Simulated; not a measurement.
Data:

Host crystal: rock-salt TiN, a metal or without a clear band gap (PBE).

End structure of NH2 on the 1x1 (100) surface of rock-salt TiN (cut with top plane N + Ti), one in a 2x2 cell, started at the site 'bridge N-Ti (span 2.1 Å)':

```yaml
crystal:
  lattice:
    - [6.00603, 0.00000, 0.00000]
    - [0.00000, 6.00603, 0.00000]
    - [0.00000, 0.00000, 25.50000]
  atoms:
    - { symbol: N, position: [0.00000, 0.00000, 0.37332] }
    - { symbol: N, position: [0.00000, 0.50000, 0.37332] }
    - { symbol: N, position: [0.50000, 0.00000, 0.37332] }
    - { symbol: N, position: [0.50000, 0.50000, 0.37332] }
    - { symbol: Ti, position: [0.25000, 0.25000, 0.37990] }
    - { symbol: Ti, position: [0.25000, 0.75000, 0.37990] }
    - { symbol: Ti, position: [0.75000, 0.25000, 0.37990] }
    - { symbol: Ti, position: [0.75000, 0.75000, 0.37990] }
    - { symbol: N, position: [0.25000, 0.25000, 0.45741] }
    - { symbol: N, position: [0.25000, 0.75000, 0.45741] }
    - { symbol: N, position: [0.75000, 0.25000, 0.45741] }
    - { symbol: N, position: [0.75000, 0.75000, 0.45741] }
    - { symbol: Ti, position: [0.00000, 0.00000, 0.45964] }
    - { symbol: Ti, position: [0.00000, 0.50000, 0.45964] }
    - { symbol: Ti, position: [0.50000, 0.00000, 0.45964] }
    - { symbol: Ti, position: [0.50000, 0.50000, 0.45964] }
    - { symbol: N, position: [0.99997, 0.00002, 0.54368] }
    - { symbol: N, position: [0.99999, 0.50002, 0.54260] }
    - { symbol: N, position: [0.49998, 0.00001, 0.54260] }
    - { symbol: N, position: [0.49998, 0.50001, 0.54265] }
    - { symbol: Ti, position: [0.24445, 0.24448, 0.54073] }
    - { symbol: Ti, position: [0.24624, 0.75374, 0.53997] }
    - { symbol: Ti, position: [0.75371, 0.24630, 0.53997] }
    - { symbol: Ti, position: [0.75552, 0.75554, 0.54074] }
    - { symbol: N, position: [0.25119, 0.25120, 0.62670] }
    - { symbol: N, position: [0.25312, 0.74688, 0.62402] }
    - { symbol: N, position: [0.74682, 0.25316, 0.62400] }
    - { symbol: N, position: [0.74875, 0.74879, 0.62674] }
    - { symbol: Ti, position: [0.99995, 0.00002, 0.63409] }
    - { symbol: Ti, position: [0.00000, 0.50004, 0.61999] }
    - { symbol: Ti, position: [0.49995, 0.99997, 0.61998] }
    - { symbol: Ti, position: [0.49998, 0.49996, 0.61906] }
    - { symbol: N, position: [0.00004, 0.00013, 0.71065] }
    - { symbol: H, position: [0.09807, 0.09787, 0.73374] }
    - { symbol: H, position: [0.90250, 0.90254, 0.73392] }
```

Slab: 35 atoms, 6.5 Å thick at the start under the adsorbate (thin: gaps and levels are the slab's own); k 5x5x1, smearing 0.1 eV, dipole-corrected; single point; no symmetry held, on the structure that PBE left; no spin, no spin-orbit, no U, no dispersion correction. At the end it is bonded to Ti. In PBE it is, or lies within 0.03 eV of, the lowest of the starts that converged; the order may differ at this level.

A negative adsorption energy means that the adsorbate is more stable on the surface than in its reference.

Task: Give the change of the step from the bottom to the top vacuum level, against the clean slab at the level r2SCAN, at the PBE geometry.

Result: 0.20 eV

Task: What work function of the top face does r2SCAN, at the PBE geometry give?

Result: 2.96 eV

Task: What is the computed adsorption energy against NH3(g) − ½ H2(g) at the same level (r2SCAN, at the PBE geometry)?

Result: -0.42 eV

Task: What is the computed change of the work function (r2SCAN, at the PBE geometry)?

Result: 0.24 eV
